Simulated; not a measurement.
# AgCl: response to strain

Consider AgCl in the rock salt structure (space group Fm-3m, No. 225).

```
CELL_PARAMETERS angstrom
      0.00000     2.72374     2.72374
      2.72374     0.00000     2.72374
      2.72374     2.72374     0.00000
ATOMIC_POSITIONS crystal
  Ag 0.00000 0.00000 0.00000
  Cl 0.50000 0.50000 0.50000
```

Cartesian axes are those of the cell as printed.

Strains are applied to the cell and any free atomic positions relax.

Level of theory: PBEsol, PAW, cutoff 420 eV, spin-orbit coupling left out. The smallest direct gap lies away from the high-symmetry points and is read off at discrete k-points, so its differences of 0.01 to 0.02 eV between rows are sampling scatter and no effect of strain.

```csv
change,band gap,smallest direct gap,volume per atom
base,0.72 eV,3.03 eV,20.21 Å³
tensor shear ε_xy = +0.86 %,0.71 eV,3.01 eV,20.21 Å³
tensor shear ε_xy = +1.71 %,[?],3.02 eV,20.20 Å³
tensor shear ε_xy = +0.57 %,0.71 eV,3.01 eV,20.21 Å³
tensor shear ε_xy = +1.43 %,0.70 eV,3.03 eV,20.20 Å³
tensor shear ε_xy = +0.29 %,0.72 eV,3.02 eV,20.21 Å³
tensor shear ε_xy = +1.14 %,0.70 eV,3.03 eV,20.20 Å³
tensor shear ε_xy = +2.00 %,0.68 eV,3.01 eV,20.20 Å³
```

Problem. What belongs in the blanks?

Solution. 
- tensor shear ε_xy = +1.71 %, band gap: 0.69 eV

Stability against distortions was not tested.
